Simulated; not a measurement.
This input is the reference run, KNbO$_{3}$ in the cubic perovskite structure (space group Pm-3m, No. 221), computed with PBEsol (plane waves to 420 eV, PAW, scalar-relativistic without spin-orbit coupling), earlier PAW set:

Input:
```yaml
crystal:
  lattice:
    - [3.9866986058, 0, 0]
    - [0, 3.9866986058, 0]
    - [0, 0, 3.9866986058]
  atoms:
    - { symbol: K, position: [0, 0, 0] }
    - { symbol: Nb, position: [0.5, 0.5, 0.5] }
    - { symbol: O, position: [0, 0.5, 0.5] }
    - { symbol: O, position: [0.5, 0.5, 0] }
    - { symbol: O, position: [0.5, 0, 0.5] }
basis: { ecutwfc: 420, ecutrho_ratio: 4, xc_grid: 2, fft_grid_basis: typed }
kpoints: { mp_grid: { grid: [8, 8, 8] } }
hamiltonian:
  xc: pbesol
  dispersion: none
  pseudopotentials: { paw: { folder: ./paw }, kind: paw }
scf: { occupations: { method: fermi_dirac, width: 0.05 }, convergence: { dr2_threshold: 0.0000000005 } }
output: { forces: true, stress: true }
```

**Question.** Write the input for this change: uniaxial stress, 2 GPa tension along x; all other stress components relax to zero.

**Answer.** 
Input:
```yaml
crystal:
  lattice:
    - [3.9866986058, 0, 0]
    - [0, 3.9866986058, 0]
    - [0, 0, 3.9866986058]
  atoms:
    - { symbol: K, position: [0, 0, 0] }
    - { symbol: Nb, position: [0.5, 0.5, 0.5] }
    - { symbol: O, position: [0, 0.5, 0.5] }
    - { symbol: O, position: [0.5, 0.5, 0] }
    - { symbol: O, position: [0.5, 0, 0.5] }
basis: { ecutwfc: 420, ecutrho_ratio: 4, xc_grid: 2, fft_grid_basis: typed }
kpoints: { mp_grid: { grid: [8, 8, 8] } }
hamiltonian:
  xc: pbesol
  dispersion: none
  pseudopotentials: { paw: { folder: ./paw }, kind: paw }
scf: { occupations: { method: fermi_dirac, width: 0.05 } }
relax: { f_tol: 0.005, max_steps: 50, cell: { stress_tol: 0.01, sigma_target: [-2, 0, 0, 0, 0, 0] } }
output: { forces: true, stress: true }
checkpoint: { write: state.ck, write_every: 1000 }
```
This is the input that was run.

Load acts through the strain it causes; cell and atoms are relaxed under it. sigma_target is in GPa, compression positive, in the order xx, yy, zz, yz, xz, xy. Stability under load was not tested beyond the relaxation. Many cubic perovskites are stable only at high temperature; tilts and polar distortions were not tested. This is not the structure that KNbO3 has at room temperature and ambient pressure.
